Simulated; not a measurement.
The parent structure is WC (space group P-6m2, No. 187; relaxed with 0.1 eV smearing).

```
WC
1.0
    2.92257     0.00000     0.00000
   -1.46128     2.53102     0.00000
    0.00000     0.00000     2.84637
W C
1 1
Direct
  0.00000   0.00000   0.00000
  0.66667   0.33333   0.50000
```

Cartesian axes are those of the cell as printed.

Level of theory: PBE, no SOC, earlier PAW set.

Before the change:

* **Pressure**: 0.0 GPa

One thing is altered: the cell is compressed by 0.49 % along y with no lateral relaxation, atoms relaxed at fixed cell.

How does this affect the energy relative to the base?

The energy goes up by 0.6 meV/atom.

How does this affect the pressure?

The pressure (mean of the normal stresses, compression positive) goes from zero to 1.8 GPa.

The cells carry an imposed strain or load. Whether these cells are dynamically stable was not tested. The final runs are not spin-polarised.
